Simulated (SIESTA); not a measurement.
One base run on ZnGa2O4 (Fd-3m, 14 atoms in the cell) and variants with one or more settings moved

```
ZnGa2O4
1.0
    0.00000     4.24039     4.24039
    4.24039     0.00000     4.24039
    4.24039     4.24039     0.00000
Zn Ga O
2 4 8
Direct
  0.00000   0.00000   0.00000
  0.25000   0.25000   0.25000
  0.62500   0.12500   0.62500
  0.12500   0.62500   0.62500
  0.62500   0.62500   0.12500
  0.62500   0.62500   0.62500
  0.38700   0.83900   0.38700
  0.41100   0.86300   0.86300
  0.38700   0.38700   0.83900
  0.86300   0.41100   0.86300
  0.38700   0.38700   0.38700
  0.86300   0.86300   0.86300
  0.83900   0.38700   0.38700
  0.86300   0.86300   0.41100
```

Base run A: GGA PBE, numerical atomic orbitals TZP, PseudoDojo PBE standard norm-conserving potentials (rewritten from UPF to PSML) in SIESTA, self-consistent single point.

Its settings: XC.functional = GGA; XC.authors = PBE; potentials = PseudoDojo PBE standard; PAO.BasisSize = TZP; PAO.EnergyShift = 0.01 Ry; MeshCutoff = 400 Ry; kgrid.MonkhorstPack = 7 7 7; OccupationFunction = MP; OccupationMPOrder = 0; ElectronicTemperature = 50 meV; MaxSCFIterations = 150; SCF.Mixer.Method = Pulay; SCF.Mixer.Weight = 0.25; SCF.Mixer.History = 6; SCF.DM.Tolerance = 1.0E-04.

The starting cell has typed, rounded lattice constants, without a prior relaxation at this level. Its lattice was rescaled by a random factor within 2.5 % of one. Values carry the incompleteness of an atom-centred basis.

ΔF is the free energy per atom less that of run A. A dash stands where there is no value to compare (another energy zero or no entropy term, no result, no spin, no clean gap, or a mesh too coarse for one). Total energies depend on the potentials, the functional and any Hubbard or dispersion term, so they are compared only between runs that share all of them.

Runs:
- B: pseudopotentials: PseudoDojo PBE standard → PseudoDojo PBE fully relativistic; Spin: default → spin-orbit [GGA PBE with spin-orbit coupling]
- C: OccupationFunction: MP → FD; OccupationMPOrder: 0 → default; ElectronicTemperature: 50 meV → 300 meV
- D: SCF.DM.Tolerance: 1.0E-04 → default; SCF.DM.Converge: default → false; SCF.H.Converge: default → false; SCF.FreeE.Converge: default → true; SCF.FreeE.Tolerance: default → 1.0E-02 eV
- E: kgrid.MonkhorstPack: 7 7 7 → 7 7 7 shifted by 0.5 0.5 0.5
- F: PAO.Polarization.NonPerturbative: default → true
- G: Diag.Algorithm: default → MRRR

```csv
run,ΔF (meV/atom),pressure (GPa),largest force (eV/Å),gap on the mesh (eV),k-points
A,0.00,-1.82,0.111,2.293,172
B,–,-1.77,0.110,2.292,343
C,-0.30,-1.77,0.111,2.293,172
D,0.02,-1.84,0.124,2.297,172
E,0.00,-1.82,0.111,2.434,196
F,-21.5,-1.80,0.242,2.308,172
G,0.00,-1.82,0.111,2.293,172
```

Run B against A: The pressure moves little (-1.82 to -1.77 GPa), the largest force moves little (0.111 to 0.110 eV/Å) and the gap on the mesh moves little (2.293 to 2.292 eV).

Run D against A: The free energy hardly moves (within 1 meV/atom), the pressure hardly changes (-1.82 to -1.84 GPa), the largest force goes from 0.111 to 0.124 eV/Å and the gap on the mesh moves little (2.293 to 2.297 eV).

Run E against A: The free energy hardly moves (within 1 meV/atom), the pressure stays at -1.82 GPa, the largest force stays at 0.111 eV/Å and the gap on the mesh goes from 2.293 to 2.434 eV. That last change is one of sampling, not of the bands: the shifted mesh leaves out Γ, which the unshifted one holds.
